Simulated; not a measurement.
F interstitial in metastable alpha Ga2O3 (start: void with 3O nearest; 120-site cell, 2×2×2 Γ-centred sampling). These are PBE, PAW (plane waves to 420 eV) values and carry that method's errors. Total energies of the localised charge states, counted from that of charge +1, and their image corrections (point charge with alignment); the host's valence-band maximum lies at 8.595 eV on the cells' energy zero and its gap is 2.40 eV.

```json
[
 {"charge": "+1", "moment (μB)": "not spin-polarised", "E − E(first) (eV)": "0.000", "correction (eV)": "0.172"},
 {"charge": "0", "moment (μB)": "1.0", "E − E(first) (eV)": "10.877", "correction (eV)": "0.000"},
 {"charge": "−1", "moment (μB)": "not spin-polarised", "E − E(first) (eV)": "20.233", "correction (eV)": "0.043"}
]
```

### Question
Derive the transition levels above the valence-band maximum and say which of them are thermodynamic.

### Answer
A level is the Fermi energy at which two charges have equal formation energy: ε(q/q′) = [E(q′) + corr(q′) − E(q) − corr(q)] / (q − q′) − E_VBM.
ε(+1/0) = [(10.877 + 0.000) − (0.000 + 0.172)] / 1 − 8.595 = 2.11 eV
ε(0/−1) = [(20.233 + 0.043) − (10.877 + 0.000)] / 1 − 8.595 = 0.80 eV
Charge 0 lies above the lower envelope where its neighbours cross, so the level that counts is ε(+1/−1) = [(20.233 + 0.043) − (0.000 + 0.172)] / 2 − 8.595 = 1.46 eV.
Thermodynamic levels at least 0.1 eV inside the gap: (+1/−1) at 1.46 eV. They hold to tenths of an eV in this cell. Charges with a result: +1, 0, −1. Others weren't obtained, and one of them could lie lower, also by skipping a charge. The geometries come from one start. Flagged in the runs: a doubtful potential alignment, a host whose relaxation on this sampling wasn't shown to rest.
